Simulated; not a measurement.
## NaI under a change: uniaxial strain ε_zz = +1.50 %

The parent structure is NaI in the rock salt structure (space group Fm-3m, No. 225; a = 6.402 Å). Axes: x, y, z lie along the cube axes.

Perturbation: uniaxial strain ε_zz = +1.50 %, all other strain components held at zero; the atoms relax in the strained cell.

Computed with PBEsol/PAW, no spin-orbit coupling. Settings: 9×9×9 k-points, 0.05 eV Fermi–Dirac smearing.

The volume per atom goes up by 0.49 Å³, from 32.80 Å³ to 33.29 Å³ and the space group goes from Fm-3m (No. 225) to I4/mmm (No. 139). The shortest interatomic distance stays 320.1 pm and the energy goes up by 0.7 meV/atom. The band gap decreases by 0.05 eV to 3.55 eV and the gap character remains direct at Γ. The electron mass remains 0.26 mₑ (at Γ) and the hole mass is 0.36 mₑ along z, 1.6 mₑ across (at Γ). The valence-band top at Γ (three highest levels, from the VBM) changes from 0.00, 0.00, 0.00 eV to 0.00, -0.02, -0.02 eV and the valley order (the lowest conduction-band minima on the path, energy above the VBM, named in the base's zone) becomes Γ 3.55 eV; X along [100] 4.45 eV; X along [001] 4.46 eV; L along [1-11] 4.95 eV (base: Γ 3.60 eV; X along ⟨100⟩ 4.47 eV; L along ⟨111⟩ 4.96 eV). The stress (xx, yy, zz, yz, xz, xy; compression positive) is (-0.10, -0.10, -0.48, 0.00, 0.00, 0.00) GPa.

With I present, leaving out spin-orbit coupling can change the band edges. Effective masses come from finite differences of ±0.01 Å⁻¹. No phonon test of stability was made. Labels are those of the standard path for the cell's own space group.
